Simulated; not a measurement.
Consider a 16-atom cell of (Ga,In)As started in the zinc blende structure, site fractions Ga 0.125, In 0.875, short-range order -0.14 in the first shell of the mixed sites (0 is random, a negative value favours unlike neighbours), space group F-43m at the end, an ordered arrangement that its symmetry holds. Its start:

```xyz
16
Lattice="0.0000 6.1379 6.1379 6.1379 0.0000 6.1379 6.1379 6.1379 0.0000" Properties=species:S:1:pos:R:3 pbc="T T T"
In     0.0000     0.0000     0.0000
In     3.0689     3.0689    -0.0257
In     3.0689    -0.0257     3.0689
In     6.1636     3.0689     3.0689
In    -0.0257     3.0689     3.0689
In     3.0689     6.1636     3.0689
In     3.0689     3.0689     6.1636
Ga     6.1379     6.1379     6.1379
As     1.5358     1.5358     1.5358
As     4.6021     4.6021     1.5358
As     4.6021     1.5358     4.6021
As     7.5976     4.6782     4.6782
As     1.5358     4.6021     4.6021
As     4.6782     7.5976     4.6782
As     4.6782     4.6782     7.5976
As     7.5976     7.5976     7.5976
```

The mixing enthalpy is taken against the end members in the zinc blende type, relaxed in the same cell and mesh.

Computed with PBE (plane waves to 420 eV, PAW). Spin–orbit coupling is left out; PBE gaps are too small against experiment. Its k-point mesh 4×4×4, Fermi–Dirac width 0.01 eV.

```tsv
end member	weight	volume per atom (Å³)	PBE gap (eV)
GaAs	0.125	23.70	0.16
InAs	0.875	29.65	0.00
```

### Question
Predict the alloy's volume, bond lengths, mixing enthalpy and gap.

### Answer
| Quantity | Result |
|---|---|
| volume per atom | 28.84 Å³ |
| As–In bonds | 2.672 Å on average, from 2.655 to 2.691 (28) |
| As–Ga bonds | 2.550 Å on average, from 2.550 to 2.550 (4) |
| mixing enthalpy per site of the mixed sublattice | 20 meV |
| departure of the mean lattice parameter from Vegard's line | under 0.15 %, inside the noise of the relaxations |
| PBE gap over the mesh and listed points off it | closed or nearly so |
